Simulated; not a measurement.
The reference is InN in the zinc blende structure (space group F-43m, No. 216; a = 4.9866 Å).

The other end (x = 1) is GaN in the zinc blende structure (space group F-43m, No. 216): 11.38 Å³/atom, gap 1.70 eV; this end may not be an ambient phase.

The values are results of Kohn–Sham DFT with the PBEsol functional, run with PAW and 420 eV plane waves, no spin-orbit coupling, not measurements.

Before the change:

Band gap: zero

Now apply this change: a fraction x = 0.667 of the In sites is given to Ga, ordered in a cell of 6 atoms (starting symmetry Imm2) and fully relaxed.

Starting cell:

```yaml
crystal:
  lattice:
    - [0.00000, -2.33619, -2.33619]
    - [-4.67238, 0.00000, 0.00000]
    - [2.33619, 4.67238, -2.33619]
  atoms:
    - { symbol: N, position: [0.50000, 0.25000, 0.00000] }
    - { symbol: N, position: [0.83333, 0.58333, 0.66667] }
    - { symbol: N, position: [0.16667, 0.91667, 0.33333] }
    - { symbol: Ga, position: [0.00000, 0.00000, 0.00000] }
    - { symbol: Ga, position: [0.33333, 0.33333, 0.66667] }
    - { symbol: In, position: [0.66667, 0.66667, 0.33333] }
```

Task: How does this affect the mixing energy, band gap and mean first-shell distances?

Result: The mixing energy is +0.03 eV/atom (to 0.01 eV only: unlike meshes or grids); the band gap becomes 0.69 eV (base: zero); the mean first-shell distances amounts to In–N 2.144 Å (end compound 2.159 Å), Ga–N 1.958 Å (end compound 1.948 Å).

These are small ordered cells, not random alloys; other orderings at the same x differ. No phonon test of stability was made. The final runs are not spin-polarised. This is not the structure that InN has at room temperature and ambient pressure. This is not the structure that GaN has at room temperature and ambient pressure. A zero or small gap of InN can be the functional's error rather than a property of the material.
